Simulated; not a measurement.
Data:

```
CELL_PARAMETERS angstrom
      0.00000     2.83826     2.83826
      2.80193     0.00000     2.83826
      2.80193     2.83826     0.00000
ATOMIC_POSITIONS crystal
  As 0.75000 0.75000 0.75000
  Al 0.00000 0.00000 0.00000
```

No spin polarisation.

Method: r2SCAN, PAW, cutoff 500 eV, no spin-orbit coupling, earlier PAW set. k-mesh 10×10×10 (Γ-centred); smearing 0.05 eV (Fermi–Dirac).

Predict the stress, band gap and gap character.

The stress (xx, yy, zz, yz, xz, xy; compression positive) is (1.51, 0.74, 0.74, 0.00, 0.00, 0.00) GPa. The band gap is 1.71 eV and the gap character comes out as indirect, Γ → M.

The cells carry an imposed strain or load. No phonon test of stability was made. The cell was made from AlAs in the zinc blende structure (space group F-43m, No. 216) by this change: uniaxial strain ε_xx = −1.28 %.
